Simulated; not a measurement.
Amorphous cells of 8 compositions: the gap between the highest filled and lowest empty level at the zone centre, by PBE and by a single point of HSE06 on the same geometry (PBE, scalar-relativistic without spin-orbit coupling (plane waves to 420 eV, PAW); exact exchange cut at the cells' faces). The networks come from melt-quench runs on the CHGNet potential at compositions and starting densities chosen by hand, with anions pushed apart in the CHGNet dynamics, and DFT then relaxed them. The cells are small and were quenched far faster than real films, so single cells scatter. Defect or tail levels can set these gaps. The rows are the first to finish with both values and no moments. Magnetic states of lower energy weren't ruled out, which matters most for the cells with Mo and Ti, whose d shells can be open.

| cell | PBE gap x (eV) | HSE06 gap y (eV) |
|---|---|---|
| A (Si24O48Mo, 2.31 g/cm3) | 0.50 | 1.07 |
| B (Si24O48Ti, 2.25 g/cm3) | 0.56 | 1.60 |
| C (Si24O48Zn, 2.29 g/cm3) | 2.06 | 3.03 |
| D (Si24O49Ag2, 2.45 g/cm3) | 2.60 | withheld |
| E (Si24O48NaCl, 2.19 g/cm3) | 2.73 | 4.35 |
| F (Si24O49Ca, 2.23 g/cm3) | 3.63 | 5.28 |
| G (Si24O49Ba, 2.35 g/cm3) | 3.71 | 5.43 |
| H (Si24O49Be, 2.20 g/cm3) | 5.21 | 7.03 |

Task: Fit a straight line through the 7 full rows and predict the withheld value for D (Si24O49Ag2, 2.45 g/cm3).

Result: Means: x = 2.629, y = 3.970. Slope = Σ(Δx Δy) / Σ(Δx²) = 22.44 / 17.98 = 1.25; the r.m.s. residual is 0.194. Prediction: 3.970 + 1.25 × (2.60 − 2.629) = 3.93. The run gave 4.13, 0.20 above the line.
